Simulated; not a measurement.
A 37-atom cell of N interstitial in TiAl (P4/mmm), charge 0, off equilibrium (a step of a relaxation). Computed with PBE, PAW (plane waves to 420 eV). 4×4×5 shifted k-points, no spin polarisation. The relaxation began with the host atoms on their ideal sites and N slightly off the centre of its void along x. No random moves were made, so the symmetry of that start (Pmm2) is held. Other starts of this defect can end lower.

```
37
Lattice="8.468 0.000 0.000 0.000 8.468 0.000 0.000 0.000 8.153" Properties=species:S:1:pos:R:3 pbc="T T T"
Ti     1.417     1.411     2.015
Al    -0.020    -0.012     0.000
Ti     1.417     1.411     6.138
Al    -0.009    -0.010     4.077
Ti     1.408     4.284     2.100
Al    -0.020     2.834     0.000
Ti     1.408     4.284     6.053
Al    -0.009     2.832     4.077
Ti     1.408     7.006     2.100
Al     0.014     5.645     0.000
Ti     1.408     7.006     6.053
Al    -0.012     5.645     4.077
Ti     4.298     1.411     2.109
Al     2.834    -0.021     0.000
Ti     4.298     1.411     6.044
Al     2.833    -0.010     4.077
Ti     4.233     4.235     2.040
Al     2.834     2.843     0.000
Ti     4.233     4.235     6.113
Al     2.833     2.832     4.077
Ti     4.233     7.056     2.040
Al     2.802     5.645     0.000
Ti     4.233     7.056     6.113
Al     2.830     5.645     4.077
Ti     7.021     1.411     2.090
Al     5.638     0.017     0.000
Ti     7.021     1.411     6.063
Al     5.651    -0.010     4.077
Ti     7.054     4.235     2.037
Al     5.638     2.805     0.000
Ti     7.054     4.235     6.116
Al     5.651     2.832     4.077
Ti     7.054     7.056     2.037
Al     5.641     5.645     0.000
Ti     7.054     7.056     6.116
Al     5.645     5.645     4.077
N      1.471     1.411     0.000
```

Question: Which atoms (counted from 1) feel the largest forces, and how much energy is released by the end of this relaxation?

Answer: 
```
atom     Fx     Fy     Fz  size (eV/Å)
----  -----  -----  -----  -----------
Al14   0.45  -0.44   0.00         0.63
Al18   0.45   0.44   0.00         0.63
N37   -0.51   0.00   0.00         0.51
Ti15  -0.33   0.00  -0.03         0.33
Ti13  -0.33   0.00   0.03         0.33
```
Relaxation lowers the energy by 0.096 eV.
